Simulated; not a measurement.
L1₂ (Cu3Au-type) Pt₃Co was calculated with LDA (plane waves, PAW).

Settings: plane-wave cutoff 520 eV, 14×14×14 k mesh, Fermi–Dirac smearing 0.05 eV, spin-polarised with parallel moments, scalar-relativistic PAW data made under PBE.

The cell is scaled about its equilibrium volume:

```
V (Å³/atom)  P (GPa)  moment (μB per cell of 4 atoms)
-----------  -------  -------------------------------
12.907         20.95                             2.42
13.182         13.08                             2.46
13.456          6.13                             2.51
13.731         -0.01                             2.56
14.006         -5.42                             2.61
14.280        -10.20                             2.67
14.555        -14.40                             2.72
```

The program is a first-principles code.
